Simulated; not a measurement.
**Defect calculation: P interstitial in chalcopyrite ZnGeP2**

Level of theory: PBE, PAW (plane waves to 420 eV). A supercell of 64 sites (2×2×1 repeats of a cell of 16 atoms) was used; the energies come from a 2×2×2 shifted sampling of its zone. Site at the start: void with 4P nearest. Energies of charged states are corrected for periodic images (point charge plus alignment at distant sites). Dielectric constants: PBE linear response of the host. Host gap at this level: 1.14 eV. These values are not converged in cell size to better than tenths of an eV. PBE underestimates the host's gap, which shifts levels and can delocalise carriers. Spin–orbit coupling is left out. Each state is the lowest found from its start.

The name describes the start; the neighbours show where the atoms ended.

Charges with a result: +2, +1, 0, −1, −2. Others weren't obtained, and one of them could lie lower, also by skipping a charge.

```
charge         moment (μB)  largest move off a lattice site (Å)  neighbours of the last P atom of the defect at the end (Å)  image correction with alignment (eV)
------  ------------------  -----------------------------------  ----------------------------------------------------------  ------------------------------------
+2*               quenched                                 0.63                    P 2.06, Ge 2.35, Zn 2.52, P 2.73, P 2.79                                     –
+1†     not spin-polarised                                 0.25                              P 2.26, P 2.26, P 2.33, P 2.34                                  0.28
0*                quenched                                 0.29                              P 2.25, P 2.25, P 2.31, P 2.31                                     –
−1      not spin-polarised                                 1.18           P 2.15, Ge 2.27, Zn 2.31, P 2.97, Ge 3.02, P 3.05                                 -0.03
−2*               quenched                                 1.18           P 2.15, Ge 2.27, Zn 2.31, P 2.98, Ge 3.03, P 3.04                                     –
```

* At this level the carrier isn't localised at the defect: at charge +2 holes occupy the valence band; at charge 0 electrons occupy the conduction band; at charge −2 electrons occupy the conduction band. Such a state is shallow or no state of the defect, and this cell gives it no level.

† Not settled in this cell, so no level is given: charge +1: carriers not clearly localised.

Starting moments that weren't kept: charge +2 began with 1 μB and ended with 0.0; charge 0 began with 1 μB and ended with 0.0; charge −2 began with 1 μB and ended with 0.0.

Not the lowest form: the same atoms on another site or from another start ended lower, by 0.48 eV at charge +1; by 0.13 eV at charge −1. A start in the void with 2Ge2Zn nearest also ended lower at charges 0 and −2; at charge 0 that form holds its electron at the defect and keeps a moment of 1 μB.

Flagged in the runs: a doubtful potential alignment, a host whose relaxation on this sampling wasn't shown to rest, a strain field that reaches the edge of the cell.
